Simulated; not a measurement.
# Effect of biaxial strain −2.33 %, plane normal [001], relaxed out of plane on Pt

Base system: Pt in the fcc (Cu type) structure (space group Fm-3m, No. 225; a = 3.972 Å; relaxed with 0.1 eV smearing). Axes: x, y, z lie along the cube axes.

Now apply this change: compressive biaxial strain of 2.33 % in the plane normal to [001], as in epitaxy on a mismatched substrate; the out-of-plane cell vector and the atoms relax.

The values are results of PBE (PAW, without spin-orbit coupling), earlier PAW set, not measurements. k-mesh 28×28×28 (Γ-centred); smearing 0.1 eV (Fermi–Dirac).

The volume per atom falls by 0.23 Å³ (15.66 Å³ → 15.43 Å³) and the space group becomes I4/mmm (No. 139) (base: Fm-3m (No. 225)). The energy grows by 14 meV/atom and the pressure (mean of the normal stresses, compression positive) goes from zero to 4.2 GPa. The band gap stays zero and the out-of-plane strain amounts to +3.27 %. The ratio −ε⊥/ε∥ amounts to 1.40.

No phonon test of stability was made. All final runs are without spin polarisation.
